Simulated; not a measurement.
# Energy of PtGe2 (space group No. 191) less that of PtGe2 (space group No. 58), by level of theory

The No. 191 phase is a hypothetical cell of the AlB2 type. No measured value is used here.

```json
[
 {"level (code)": "PBE", "value (meV/atom)": "585"},
 {"level (code)": "PBEsol", "value (meV/atom)": "601"},
 {"level (code)": "PBE-D3(BJ)", "value (meV/atom)": "567"}
]
```

Density-functional levels without +SOC have no spin–orbit coupling. Each level is taken at its own relaxed cell. The program's density-functional and Hartree–Fock values are scalar-relativistic unless marked +SOC, with PAW data made under PBE.

The program is a code for electronic structure.
